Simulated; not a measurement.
**By hand: energy of one form of Li over another**

Consider the energy of one form of Li over another. The value is E(A) − E(B), in meV per atom.

A: Li (hcp, P6₃/mmc), 2 atoms in the cell; this is a structure built by hand that this text hasn't matched to a measured one.
```
Li
1.0
    2.95594     0.00000     0.00000
   -1.47797     2.55992     0.00000
    0.00000     0.00000     4.84101
Li
2
Direct
  0.33333   0.66667   0.75000
  0.66667   0.33333   0.25000
```

B: Li (bcc, Im-3m), 1 atom in the cell. Conventional cell: a = 3.325 Å, b = 3.325 Å, c = 3.325 Å, α = 90.00°, β = 90.00°, γ = 90.00°.

Method: PAW, neutral cells at 0 K with nuclei at rest, on structures from PBE+D3(BJ). The program runs with its default PAW set. Other levels take these structures. The lattices are those relaxed with PBE+D3(BJ), so at other levels the solids can be strained. A dispersion term (D3(BJ), or D4 for r2SCAN) was computed beside these levels and is taken off wherever the name lacks it.

Total energies of the cells in eV, at zero smearing width. They compare only within one column; the weights balance every element.

```json
[
 {"cell": "A: Li (hcp)", "atoms": "2", "weight": "+1", "r2SCAN": "-410.23682"},
 {"cell": "B: Li (bcc)", "atoms": "1", "weight": "−2", "r2SCAN": "-205.11769"}
]
```

r2SCAN: (-410.23682) − 2 × (-205.11769) = -0.001 eV; dividing by 2 atoms gives -1 meV/atom.
